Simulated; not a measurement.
Consider the following.

```xyz
3
Lattice="1.8119 1.0461 5.6740 -1.8119 1.0461 5.6740 0.0000 -2.0922 5.6740" Properties=species:S:1:pos:R:3 pbc="T T T"
S      0.0000     0.0000    12.7144
Sn     0.0000     0.0000     8.5110
S      0.0000     0.0000     4.3077
```

No spin polarisation.

Calculations: PBEsol-D3(BJ), scalar-relativistic without spin-orbit coupling, earlier PAW set. k-mesh 11×11×11 (Γ-centred); smearing 0.05 eV (Fermi–Dirac).

Question: Predict the band gap and gap character.

Answer: The band gap is 0.63 eV and the gap character (in this cell's own zone, which can be folded) is indirect, Γ–S₀ (38 % along) → F.

Whether these cells are dynamically stable was not tested. The cell was made from SnS$_{2}$ in the CdI2 type structure (space group P-3m1, No. 164; layered, stacked along the Cartesian z axis) by this change: the layers are restacked (one layer a cell, next layer shifted by a/√3 one way, start R-3m; a/√3 is a third of the long diagonal of a hexagonal layer's cell, and shifts in brackets are in units of the in-plane vectors) and relaxed.
